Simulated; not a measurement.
Band-edge transport in semiconductors and insulators: WO3 (Pm-3m) under several functionals (unnamed code with spin-orbit coupling). The PBE cell:

```xyz
4
Lattice="3.8261 0.0000 0.0000 0.0000 3.8261 0.0000 0.0000 0.0000 3.8261" Properties=species:S:1:pos:R:3 pbc="T T T"
W      0.0000     0.0000     0.0000
O      0.0000     0.0000     1.9131
O      1.9131     0.0000     0.0000
O      0.0000     1.9131     0.0000
```

```tsv
Functional	cell relaxed with	volume (Å³/atom)	band gap	electron conductivity mass	hole conductivity mass	Seebeck coefficient, n-type 1e19 cm⁻³
PBE	PBE	14.00	0.44 eV	0.28 mₑ	2.1 mₑ	-222 μV/K
PBEsol	PBEsol	13.71	0.40 eV	0.26 mₑ	1.98 mₑ	-218 μV/K
```

For the band gap, PBE gives 0.44 eV and PBEsol 0.40 eV: PBE lies 11 % above.

Masses are for dilute carriers at 300 K, harmonic means over directions unless an axis is named. Seebeck coefficients are for the stated density at 300 K, with one relaxation time for all states and whether or not that doping can be reached.

WO3 (Pm-3m) is not the form stable at room temperature and pressure; it is a metastable, high-pressure, high- or low-temperature or hypothetical form.
